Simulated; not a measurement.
Results of PBEsol-D3(BJ) (plane waves, PAW) for zinc-blende ZnO (metastable phase).

Run with plane-wave cutoff 520 eV, 12×12×12 k mesh, Fermi–Dirac smearing 0.01 eV, scalar-relativistic PAW data made under PBE.

Pressure at four volumes; x = ln(V/11.555 Å³). One pressure is withheld.

```json
[
 {"V (Å³/atom)": "10.862", "x": "-0.0618", "P (GPa)": "?"},
 {"V (Å³/atom)": "11.093", "x": "-0.0408", "P (GPa)": "6.80"},
 {"V (Å³/atom)": "11.555", "x": "0.0000", "P (GPa)": "0.01"},
 {"V (Å³/atom)": "12.248", "x": "0.0582", "P (GPa)": "-7.76"}
]
```

Problem. Pass a parabola P(x) through the three rows shown, estimate the bulk modulus and its pressure derivative near zero pressure, and predict the withheld pressure.

Solution. Slopes between the rows: (0.01 − (6.80))/(0.0000 − (-0.0408)) = -166.42 and (-7.76 − (0.01))/(0.0582 − (0.0000)) = -133.51 GPa. Their difference over the span 0.0990 is c = 32.91/0.0990 = 332.4 GPa, so P(x) = 6.80 + (-166.42)(x − (-0.0408)) + 332.4 (x − (-0.0408))(x − (0.0000)). At the middle row B = −dP/dx = −[-166.42 + 332.4 × 0.0408] = 152.9 GPa, and B′ = dB/dP = 2c/B = 4.3. At x = -0.0618 the parabola gives 10.73 GPa; the run gives 10.80 GPa. The Birch–Murnaghan fit to the energies at all volumes has B0 = 152 GPa and B′ = 4.5.

Note: the relaxation could not lower the start's symmetry, so the cell can be a saddle point above a distorted one.

The program is a first-principles code.
